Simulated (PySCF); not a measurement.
PySCF 2.14.0, B3LYP/def2-svp: 2-butanone (CCC(C)=O), 13 atoms. The geometry is a generated start, not checked to be a minimum at this level.

| Item | Result |
|---|---|
| task | energy |
| method | b3lyp |
| basis | def2-svp |
| mol.max_memory | 7000 MB |
| mf.init_guess | minao (default) |
| mf.DIIS | CDIIS (default) |
| mf.diis_space | 8 (default) |
| mf.conv_tol | 1e-09 (default) |
| mf.grids.level | 3 (default) |
| basis functions (reference run) | 110 |
| grid points (reference run) | 149024 |

```xyz
13

C      1.5407     0.2788    -0.3691
C      0.6154    -0.6652     0.4013
C     -0.7796    -0.6468    -0.1943
C     -1.6254     0.5418     0.1807
O     -1.1699    -1.5141    -0.9339
H      2.5551     0.1969     0.0141
H      1.2187     1.3127    -0.2677
H      1.5495     0.0182    -1.4249
H      1.0028    -1.6830     0.3329
H      0.5765    -0.3659     1.4496
H     -1.1930     1.4464    -0.2466
H     -1.6544     0.6607     1.2610
H     -2.6364     0.4195    -0.2031
```
Charge 0, spin multiplicity 1.

The reference run uses exact four-centre integrals. Single runs; times are not shown.

Settings tried, all else as in the reference:
- density fitting, auxbasis = autoaux
- COSX exchange (sgx_fit, pjs) with fitted J, mf.with_df.grids_level_i = 1, mf.with_df.grids_level_f = 2 (default)
- COSX exchange (sgx_fit, pjs) with fitted J, mf.with_df.grids_level_i = 1, mf.with_df.grids_level_f = 1
- COSX exchange (sgx_fit, pjs) with fitted J, mf.with_df.grids_level_i = 1, mf.with_df.grids_level_f = 4
- density fitting
- density fitting, auxbasis = def2-universal-jfit
- density fitting of J alone, exact K
- COSX exchange (sgx_fit, pjs) with fitted J, mf.with_df.grids_level_i = 1, mf.with_df.grids_level_f = 3

Question: Sort the settings: which keep to the reference within 0.10 meV/atom in energy, and which don't?

Answer: Within it: density fitting, auxbasis = autoaux. At the edge (between 0.75 and 1.33 times the tolerance): density fitting. Outside: COSX exchange (sgx_fit, pjs) with fitted J, mf.with_df.grids_level_i = 1, mf.with_df.grids_level_f = 1; density fitting of J alone, exact K; COSX exchange (sgx_fit, pjs) with fitted J, mf.with_df.grids_level_i = 1, mf.with_df.grids_level_f = 4; COSX exchange (sgx_fit, pjs) with fitted J, mf.with_df.grids_level_i = 1, mf.with_df.grids_level_f = 3; COSX exchange (sgx_fit, pjs) with fitted J, mf.with_df.grids_level_i = 1, mf.with_df.grids_level_f = 2 (default); density fitting, auxbasis = def2-universal-jfit.

```csv
setting,energy against the reference
"density fitting, auxbasis = autoaux",+0.0040 meV/atom
density fitting,−0.12 meV/atom
"COSX exchange (sgx_fit, pjs) with fitted J, mf.with_df.grids_level_i = 1, mf.with_df.grids_level_f = 1",−0.19 meV/atom
"density fitting of J alone, exact K",−0.22 meV/atom
"COSX exchange (sgx_fit, pjs) with fitted J, mf.with_df.grids_level_i = 1, mf.with_df.grids_level_f = 4",−0.22 meV/atom
"COSX exchange (sgx_fit, pjs) with fitted J, mf.with_df.grids_level_i = 1, mf.with_df.grids_level_f = 3",−0.22 meV/atom
"COSX exchange (sgx_fit, pjs) with fitted J, mf.with_df.grids_level_i = 1, mf.with_df.grids_level_f = 2 (default)",−0.23 meV/atom
"density fitting, auxbasis = def2-universal-jfit",+0.74 meV/atom
```

Total energies are compared; such shifts often cancel in part in energy differences. sgx_fit (COSX, pjs=True) fits J as well, so its difference is the sum of the grid's shift in exchange and the fit's in Coulomb. def2-universal-jfit is made for Coulomb alone and misses functions that exchange needs. Also tried and not ranked: density fitting, auxbasis = def2-universal-jkfit (same energy as a listed run). The tolerance is a choice made for this comparison.
